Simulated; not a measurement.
SiH4 on monolayer 1H WS2, one in a 3x3 cell, energies for each (79.2 Å²). Energies are against SiH4(g), without zero-point or thermal terms; each row is named by its start.

Host crystal: monolayer 1H WS2, with a band gap (PBE, scalar-relativistic without spin-orbit coupling).

Method: PBE with D3(BJ) dispersion (plane waves to 420 eV, PAW).

Slab: 32 atoms; k 2x2x1, smearing 0.01 eV, dipole-corrected; 1 atoms held, the rest relaxed; each run with such symmetry as its start has; no spin, no spin-orbit, no U.

A negative adsorption energy means that the adsorbate is more stable on the surface than in its reference. Starts that drift may end in the same place. Heights count from the host atoms within 0.3 Å of the top one.

| starting site | E_ads (eV) | height (Å) | nearest host atom (Å) | bonded to | change of the vacuum step (eV) | lateral drift (Å) |
|---|---|---|---|---|---|---|
| top S | -0.26 | 3.35 | S 3.37 | none within bonding distance | 0.02 | 0.0 |
| over W at depth 1.6 Å | -0.24 | 3.42 | S 3.88 | none within bonding distance | -0.02 | 0.0 |
| hollow S-S-S | -0.25 | 3.36 | S 3.83 | none within bonding distance | -0.02 | 0.0 |
| bridge S-S (span 3.2 Å) | -0.26 | 3.34 | S 3.45 | none within bonding distance | 0.01 | 0.8 |
